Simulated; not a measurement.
A computed series for NaMgF3: pressure series

The parent structure is NaMgF3 in the cubic perovskite structure (space group Pm-3m, No. 221; a = 3.955 Å; a cell from a computed database, its experimental status unchecked).

Cell and atoms are relaxed at each pressure.

Method: PBE, PAW, 420 eV (spin-orbit coupling left out).

Two rows of this table had their results exchanged by mistake.

```tsv
pressure	volume per atom (Å³)	shortest distance (Å)	band gap
pressure −2 GPa	12.76	1.998	5.78 eV
pressure −1 GPa	12.56	1.987	5.85 eV
pressure 3 GPa	11.89	1.952	6.11 eV
pressure 7 GPa	11.38	1.923	6.33 eV
pressure 15 GPa	8.78	1.764	7.77 eV
pressure 30 GPa	9.62	1.819	7.22 eV
pressure 50 GPa	10.60	1.878	6.69 eV
pressure 100 GPa	7.54	1.677	8.78 eV
```

Question: Which two?

Answer: The rows for pressure 15 GPa and pressure 50 GPa: the volume has to fall steadily with pressure, so 10.60 Å³ belongs to pressure 15 GPa and 8.78 Å³ to pressure 50 GPa.

Load acts through the strain it causes; cell and atoms are relaxed under it. Whether these cells are dynamically stable was not tested. Competing high-pressure phases were not computed. Many cubic perovskites are stable only at high temperature; tilts and polar distortions were not tested.
